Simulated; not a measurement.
```yaml
crystal:
  lattice:
    - [2.77773, 0.00000, 0.00000]
    - [-1.38887, 2.40559, 0.00000]
    - [0.00000, 0.00000, 27.65085]
  atoms:
    - { symbol: Pd, position: [0.00000, 0.00000, 0.00000] }
    - { symbol: Pd, position: [0.33333, 0.66667, 0.08298] }
    - { symbol: Pd, position: [0.00000, 0.00000, 0.16649] }
    - { symbol: Pd, position: [0.33333, 0.66667, 0.25000] }
    - { symbol: Pd, position: [0.00000, 0.00000, 0.33351] }
    - { symbol: Pd, position: [0.33333, 0.66667, 0.41702] }
    - { symbol: Pd, position: [0.00000, 0.00000, 0.50000] }
    - { symbol: Pd, position: [0.66667, 0.33333, 0.58298] }
    - { symbol: Pd, position: [0.00000, 0.00000, 0.66649] }
    - { symbol: Pd, position: [0.66667, 0.33333, 0.75000] }
    - { symbol: Pd, position: [0.00000, 0.00000, 0.83351] }
    - { symbol: Pd, position: [0.66667, 0.33333, 0.91702] }
```

The numbers are results of PBE (plane waves to 420 eV, PAW), not measurements. Scalar-relativistic, without spin–orbit coupling. Its k-point mesh 27×27×4, Fermi–Dirac width 0.1 eV.

Problem. This stack holds a planar fault. Which, and at what energy?

Solution. 2 × I1 fault in 2H of Pd (in a parent form that need not be the stable one), layers chhhhhchhhhh; about -90 mJ/m² each.
